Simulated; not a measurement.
Given:

End structure of the (221) surface of rock-salt VN (a high-symmetry phase, unstable at 0 K and held by its symmetry) in its 1x1 cell (cut with top plane N + V, bottom plane N + V), outermost plane spacing 0.69 Å in the ideal cut:

```
CELL_PARAMETERS angstrom
      2.91107     0.00000     0.00000
      0.00000     8.73321     0.00000
      0.00000     0.00000    26.50000
ATOMIC_POSITIONS crystal
  N  0.00000 0.24048 0.31071
  V  0.50000 0.73424 0.31711
  N  0.50000 0.94162 0.32724
  V  0.00000 0.42255 0.33869
  N  0.00000 0.66356 0.35497
  V  0.50000 0.13779 0.35037
  N  0.50000 0.39471 0.38596
  V  0.00000 0.88800 0.38494
  N  0.00000 0.11747 0.40458
  V  0.50000 0.62074 0.40656
  N  0.50000 0.84005 0.43696
  V  0.00000 0.33886 0.43929
  N  0.00000 0.56556 0.45948
  V  0.50000 0.07228 0.45461
  N  0.50000 0.27229 0.48946
  V  0.00000 0.78730 0.49112
  N  0.00000 0.00548 0.51054
  V  0.50000 0.49048 0.50888
  N  0.50000 0.71222 0.54052
  V  0.00000 0.20550 0.54539
  N  0.00000 0.43773 0.56304
  V  0.50000 0.93892 0.56071
  N  0.50000 0.16031 0.59542
  V  0.00000 0.65704 0.59344
  N  0.00000 0.88306 0.61404
  V  0.50000 0.38978 0.61506
  N  0.50000 0.61422 0.64503
  V  0.00000 0.13998 0.64963
  N  0.00000 0.33616 0.67276
  V  0.50000 0.85522 0.66131
  N  0.50000 0.03730 0.68929
  V  0.00000 0.54353 0.68289
```

Slab: 32 atoms, N16V16, 10.3 Å thick at the start (thin: gaps and levels are the slab's own); k 13x5x1, smearing 0.1 eV, dipole-corrected; all atoms relaxed; held to the start's symmetry, so lower structures may exist; no spin, no spin-orbit, no U.

Predict the work function of the top face from PBE run with an electronic-structure code.

4.62 eV

What is the computed surface energy (mean of both faces) (PBE)?

1.97 J/m²
